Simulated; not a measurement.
Starting structure for SiH3 on the 1x1 (110) surface of zinc-blende InP (cut with top plane In + P), one in a 2x1 cell, started at the site 'hollow P'.

Host crystal: zinc-blende InP, with a band gap (PBE, scalar-relativistic without spin-orbit coupling).

```xyz
24
Lattice="8.4287 0.0000 0.0000 0.0000 5.9600 0.0000 0.0000 0.0000 27.5000" Properties=species:S:1:pos:R:3 pbc="T T T"
In     2.1072     3.2797     9.9715
In     6.3215     3.2797     9.9715
P      0.0000     4.5328     9.3145
P      4.2144     4.5328     9.3145
In     0.0000    -0.1360    11.5677
In     4.2144    -0.1360    11.5677
P      2.1072     1.3599    11.6470
P      6.3215     1.3599    11.6470
In     2.1072     2.8716    13.7501
In     6.3215     2.8716    13.7501
P      0.0000     4.3858    13.7499
P      4.2144     4.3858    13.7499
In     0.0000    -0.1360    15.9322
In     4.2144    -0.1360    15.9322
P      2.1072     1.3598    15.8531
P      6.3215     1.3598    15.8531
In     2.1072     3.2796    17.5286
In     6.3215     3.2796    17.5286
P      0.0000     4.5328    18.1854
P      4.2144     4.5328    18.1854
Si     0.0000     3.2796    20.0054
H      1.4000     3.2796    20.5054
H     -0.7000     4.4921    20.5054
H     -0.7000     2.0672    20.5054
```

Calculation: PBE (plane waves to 420 eV, PAW).

Set-up: 24 atoms, 8.9 Å thick at the start under the adsorbate (thin: gaps and levels are the slab's own); mesh 3x4x1; 0.01 eV smearing; dipole correction on; 8 atoms held, the rest relaxed; no symmetry held; spin-polarised, no spin-orbit, no U, no dispersion correction. Held atoms (counted from 1): 1, 2, 3, 4, 5, 6, 7, 8.

Task: Which atoms move most when this structure relaxes, how far, and what energy is gained?

Result: the energy falls by 1.76 eV. The run ends with a moment of 0.8 μB a cell, a value that depends on the mesh. At the end it is bonded to P. In PBE it is, or lies within 0.03 eV of, the lowest of the starts that converged. Moves over a fifth of the largest (Å, atoms counted from 1):

| atom | Δx | Δy | Δz |
|---|---|---|---|
| H22 | -0.34 | 2.89 | -0.40 |
| H24 | -0.19 | 2.81 | 0.29 |
| H23 | -0.45 | 2.29 | -1.20 |
| Si21 | -0.26 | 2.35 | -0.34 |
| In17 | 0.22 | -0.43 | 0.58 |

Path of the relaxation:

```
step  E − E_final (eV)
----  ----------------
1                1.761
4                0.812
8                0.601
11               0.314
14               0.163
17               0.065
21               0.003
24               0.000
```
